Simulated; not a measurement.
## HgTe under a change: uniaxial strain ε_zz = −2.50 %

Consider HgTe in the zinc blende structure (space group F-43m, No. 216; a = 6.5728 Å). Axes: x, y, z lie along the cube axes.

The change: the cell is compressed by 2.50 % along z with no lateral relaxation; the atoms relax in the strained cell.

Computed with plane-wave PAW DFT at the r2SCAN level (unnamed code 500 eV), no SOC. Γ-centred 12×12×12 mesh, Fermi–Dirac width 0.05 eV.

```tsv
quantity	base	changed	shift
volume per atom	35.49 Å³	34.61 Å³	-0.887 Å³
space group	F-43m (No. 216)	I-4m2 (No. 119)	–
energy relative to the base (free energy F)	0 meV/atom	+3.6 meV/atom	+3.6 meV/atom
pressure (mean of the normal stresses, compression positive)	0.0 GPa	1.1 GPa	+1.1 GPa
band gap (changed cell: an upper bound from sampled k-points; the lowest empty band falls from Γ in the xy plane, so the true gap is smaller or zero)	zero	at most 0.06 eV	–
stress (xx, yy, zz, yz, xz, xy; compression positive) (rough)	–	(1.0, 1.0, 1.3, 0.0, 0.0, 0.0) GPa	–
```

Without a gap, meshes like the base's 12×12×12 leave anisotropic stresses uncertain by several tenths of a GPa, and small strain energies with them. Spin-orbit coupling, missing from the scalar runs, can matter with Hg and Te. Stability against distortions was not tested. The final runs are not spin-polarised. Unstrained zinc blende HgTe is a zero-gap semimetal in experiment too.
